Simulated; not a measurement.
Cell of (MgO)6/(ScN)6 rock salt (001) superlattice on MgO +3.0%, relaxed at this level with a, b, angles of the cell held:

```yaml
crystal:
  lattice:
    - [3.09799, 0.00000, 0.00000]
    - [0.00000, 3.09799, 0.00000]
    - [0.00000, 0.00000, 26.34497]
  atoms:
    - { symbol: Mg, position: [0.00000, 0.00000, 0.99891] }
    - { symbol: O, position: [0.50000, 0.50000, 0.99962] }
    - { symbol: Mg, position: [0.50000, 0.50000, 0.07867] }
    - { symbol: O, position: [0.00000, 0.00000, 0.07850] }
    - { symbol: Mg, position: [0.00000, 0.00000, 0.15780] }
    - { symbol: O, position: [0.50000, 0.50000, 0.15784] }
    - { symbol: Mg, position: [0.50000, 0.50000, 0.23708] }
    - { symbol: O, position: [0.00000, 0.00000, 0.23704] }
    - { symbol: Mg, position: [0.00000, 0.00000, 0.31622] }
    - { symbol: O, position: [0.50000, 0.50000, 0.31638] }
    - { symbol: Mg, position: [0.50000, 0.50000, 0.39597] }
    - { symbol: O, position: [0.00000, 0.00000, 0.39527] }
    - { symbol: Sc, position: [0.00000, 0.00000, 0.48014] }
    - { symbol: N, position: [0.50000, 0.50000, 0.48019] }
    - { symbol: Sc, position: [0.50000, 0.50000, 0.56680] }
    - { symbol: N, position: [0.00000, 0.00000, 0.56676] }
    - { symbol: Sc, position: [0.00000, 0.00000, 0.65391] }
    - { symbol: N, position: [0.50000, 0.50000, 0.65391] }
    - { symbol: Sc, position: [0.50000, 0.50000, 0.74097] }
    - { symbol: N, position: [0.00000, 0.00000, 0.74098] }
    - { symbol: Sc, position: [0.00000, 0.00000, 0.82809] }
    - { symbol: N, position: [0.50000, 0.50000, 0.82812] }
    - { symbol: Sc, position: [0.50000, 0.50000, 0.91475] }
    - { symbol: N, position: [0.00000, 0.00000, 0.91469] }
```

Calculation: PBE (plane waves to 420 eV, PAW). Scalar-relativistic, without spin–orbit coupling. Its k-point mesh 10×10×1, Fermi–Dirac width 0.01 eV.

### Question
Give the plane-averaged electrostatic potential energy of an electron along the normal (the smooth PAW potential), about its mean over the cell.

### Answer
| z (Å) | V (eV) |
|---|---|
| 0.000 | -8.49 |
| 0.293 | -3.87 |
| 0.585 | 3.86 |
| 0.878 | 7.13 |
| 1.171 | 7.14 |
| 1.464 | 3.93 |
| 1.756 | -3.81 |
| 2.049 | -8.44 |
| 2.342 | -4.90 |
| 2.634 | 2.89 |
| 2.927 | 6.89 |
| 3.220 | 7.18 |
| 3.513 | 4.68 |
| 3.805 | -2.85 |
| 4.098 | -8.30 |
| 4.391 | -5.78 |
| 4.684 | 1.90 |
| 4.976 | 6.72 |
| 5.269 | 7.28 |
| 5.562 | 5.35 |
| 5.854 | -1.80 |
| 6.147 | -7.98 |
| 6.440 | -6.57 |
| 6.733 | 0.85 |
| 7.025 | 6.44 |
| 7.318 | 7.32 |
| 7.611 | 5.88 |
| 7.903 | -0.74 |
| 8.196 | -7.51 |
| 8.489 | -7.20 |
| 8.782 | -0.16 |
| 9.074 | 6.16 |
| 9.367 | 7.41 |
| 9.660 | 6.36 |
| 9.953 | 0.41 |
| 10.245 | -6.87 |
| 10.538 | -7.84 |
| 10.831 | -1.38 |
| 11.123 | 5.60 |
| 11.416 | 7.33 |
| 11.709 | 6.46 |
| 12.002 | 2.55 |
| 12.294 | -5.44 |
| 12.587 | -11.09 |
| 12.880 | -8.60 |
| 13.319 | 3.11 |
| 13.612 | 6.71 |
| 13.904 | 7.07 |
| 14.197 | 4.31 |
| 14.490 | -2.83 |
| 14.782 | -10.12 |
| 15.075 | -10.21 |
| 15.368 | -3.01 |
| 15.661 | 4.22 |
| 15.953 | 7.08 |
| 16.246 | 6.86 |
| 16.539 | 3.51 |
| 16.832 | -4.20 |
| 17.124 | -10.72 |
| 17.417 | -9.42 |
| 17.710 | -1.64 |
| 18.002 | 4.92 |
| 18.295 | 7.26 |
| 18.588 | 6.54 |
| 18.881 | 2.52 |
| 19.173 | -5.59 |
| 19.466 | -11.12 |
| 19.759 | -8.42 |
| 20.051 | -0.27 |
| 20.344 | 5.52 |
| 20.637 | 7.36 |
| 20.930 | 6.16 |
| 21.222 | 1.42 |
| 21.515 | -6.86 |
| 21.808 | -11.28 |
| 22.101 | -7.31 |
| 22.393 | 0.98 |
| 22.686 | 5.98 |
| 22.979 | 7.31 |
| 23.271 | 5.54 |
| 23.564 | -0.17 |
| 23.857 | -8.34 |
| 24.150 | -11.16 |
| 24.442 | -5.77 |
| 24.735 | 2.29 |
| 25.028 | 6.37 |
| 25.320 | 7.35 |
| 25.613 | 5.75 |
| 25.906 | -1.05 |
| 26.199 | -7.70 |
